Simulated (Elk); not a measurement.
Elk run on FeCo (Pm-3m, 2 atoms in the cell): self-consistent single point.

Method of the run: Elk with PBE, all-electron FP-LAPW, Elk's shipped species files, APW+lo basis with extra local orbitals.

The change in words: lattice scaled by 0.98. Reference geometry:
```xyz
2
Lattice="2.7868 0.0000 0.0000 0.0000 2.7868 0.0000 0.0000 0.0000 2.7868" Properties=species:S:1:pos:R:3 pbc="T T T"
Fe     0.0000     0.0000     0.0000
Co     1.3934     1.3934     1.3934
```
Moments meant for the start (each program seeds them in its own way; μB, in the order of the atoms Fe Co): 4.0 3.0.

Reference input (self-consistent single point, DFT, PBE, all-electron FP-LAPW, Elk's shipped species files, APW+lo basis with extra local orbitals): xctype = 20; spinpol = true; rgkmax = 7.5; stype = 0; swidth = 0.00183747 Ha; ngridk = 16 16 16; reducebf = 0.8; gmaxvr = 16 1/bohr; nxlo = 2; lorbcnd = true; rmtscf = 0.89; lmaxi = 2. This run's input differs from it in these lines:

```diff
@@ -40,5 +40,5 @@
 avec
-    5.2662736463    0.0000000000    0.0000000000
-    0.0000000000    5.2662736463    0.0000000000
-    0.0000000000    0.0000000000    5.2662736463
+    5.1609478710    0.0000000000    0.0000000000
+    0.0000000000    5.1609478710    0.0000000000
+    0.0000000000    0.0000000000    5.1609478710
```

Output, abridged:

```
│ Self-consistent loop started │
│ Loop number : 1 │
 total energy                :     -2665.43274056
 total moment                :    4.604994859
│ Loop number : 2 │
 total energy                :     -2665.69610148
 total moment                :    4.602916780
RMS change in Kohn-Sham potential (target) :    3.411391344     (  0.1000000000E-05)
Absolute change in total energy (target)   :   0.2633609259     (  0.1000000000E-03)
│ Loop number : 3 │
 total energy                :     -2660.69070102
 total moment                :    4.363766027
RMS change in Kohn-Sham potential (target) :    2.390139750     (  0.1000000000E-05)
   [... lines left out ...]
│ Loop number : 31 │
 total energy                :     -2666.38737152
 total moment                :    4.343175904
RMS change in Kohn-Sham potential (target) :   0.1675982117E-05 (  0.1000000000E-05)
Absolute change in total energy (target)   :   0.2134830083E-04 (  0.1000000000E-03)
│ Loop number : 32 │
 total energy                :     -2666.38735063
 total moment                :    4.343093935
RMS change in Kohn-Sham potential (target) :   0.4219677763E-06 (  0.1000000000E-05)
Absolute change in total energy (target)   :   0.2622488682E-04 (  0.1000000000E-03)
Convergence targets achieved

│ Loop number : 33 │

Energies :
 Fermi                       :     0.420084503077
 xc effective B-field        :    -0.209500970272
 external B-field            :      0.00000000000
 total energy                :     -2666.38734550
 (external B-field energy excluded from total)

Density of states at Fermi energy :    41.69979540
 (states/Hartree/unit cell)

Estimated indirect band gap :   0.1191446603E-03
 from k-point     17 to k-point     29
Estimated direct band gap   :   0.3080989621E-02
 at k-point     51

Charges :
 core                        :    22.00000000
 valence                     :    31.00000000
 interstitial                :    2.678863640
 muffin-tins (core leakage)
  species :    1 (Fe)
   atom    1                 :    24.57376207     (  0.3731237541E-10)
  species :    2 (Co)
   [... lines left out ...]
 total charge                :    53.00000000
 error                       :   0.9128770437E-03

Moments :
 interstitial                :  -0.1369351253E-01
 muffin-tins
  species :    1 (Fe)
   atom    1                 :    2.600690168
  species :    2 (Co)
   atom    1                 :    1.756075667
 total in muffin-tins        :    4.356765835
 total moment                :    4.343072322

│ Self-consistent loop stopped │
```

The run converged in 33 iterations. The count includes the last loop, which Elk runs after its targets are met. Against the reference run the total energy rises by 84.3 meV/atom and the size of the net moment goes from 2.20 to 2.17 μB/atom.

The starting cell comes from a database of computed structures (which also holds hypothetical and non-ambient phases and stackings), without a prior relaxation at this level. Its lattice was rescaled by a random factor within 2.5 % of one. For this run, on top of that: lattice scaled by 0.98. The magnetic order is the one reached from the typed start; others were not searched systematically. Values depend on the basis (sphere radii, cutoffs, local orbitals), which need not be converged. The log's line on a gap gives a spacing of levels on this mesh, which the program prints for metals too.

Cost on one core of a shared machine: roughly 100 s.
